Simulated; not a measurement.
Start from CdF2 in the fluorite structure (space group Fm-3m, No. 225; a = 5.384 Å).

It is then changed as follows: every lattice vector is stretched by 0.68 %; the atoms relax in the strained cell.

Levels (PAW): PBEsol (420 eV, scalar-relativistic without spin-orbit coupling); r2SCAN (500 eV, no SOC); HSE06 (420 eV, no spin-orbit coupling).

One geometry, relaxed with PBEsol, under each level:

| level | band gap | lowest conduction level above the VBM at special points | electron mass | pressure |
|---|---|---|---|---|
| PBEsol | 2.87 eV | Γ 2.87 eV; L 6.94 eV; U 7.71 eV; K 7.71 eV | 0.37 mₑ (at Γ) | -2.10 GPa |
| r2SCAN | 3.73 eV | Γ 3.73 eV; L 7.88 eV; U 8.71 eV; K 8.71 eV | 0.40 mₑ (at Γ) | -1.93 GPa |
| HSE06 | (withheld) | (withheld) | – | – |

Question: Give the withheld HSE06 results.

Answer: 
- HSE06, band gap: 5.13 eV
- HSE06, lowest conduction level above the VBM at special points: Γ 5.13 eV; L 9.38 eV; U 10.25 eV

Single points use the geometry relaxed with PBEsol. Their cutoffs differ, which shifts pressures a little. The hybrid gap comes from the SCF mesh plus the semilocal run's edge points and a few special points and is an upper bound. Masses are band curvatures over ±0.01 Å⁻¹ around the edge. Stability against distortions was not tested.
